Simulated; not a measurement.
# BaTiO3 (Amm2, No. 38, 5 atoms in the cell; start COD 9014492): cohesive energy by level of theory

No measured value is used here.

Problem. Put these levels in order of the cohesive energy that they give for BaTiO3 (Amm2, No. 38, 5 atoms in the cell; start COD 9014492), smallest first: LDA, PBEsol, r²SCAN, r²SCAN+rVV10.

Solution. r²SCAN (6.46 eV/atom), r²SCAN+rVV10 (6.63 eV/atom), PBEsol (6.85 eV/atom), LDA (7.54 eV/atom)

Unless a cell is named, each level is at its own relaxed cell (LDA 12.27, PBEsol 12.69, r²SCAN 13.02, r²SCAN+rVV10 12.83 Å³/atom).

Free atoms are spin-polarised, in the lowest state found; at levels without +SOC their spin–orbit coupling is left out.  Density-functional levels without +SOC have no spin–orbit coupling, which shifts binding energies of heavy elements. r²SCAN, PBEsol, r²SCAN+rVV10, LDA: the relaxation could not lower the start's symmetry, so the cell can be a saddle point above a distorted one. Each level is taken at its own relaxed cell. Cutoffs differ between the levels. The program's density-functional and Hartree–Fock values are scalar-relativistic unless marked +SOC, with PAW data made under PBE.
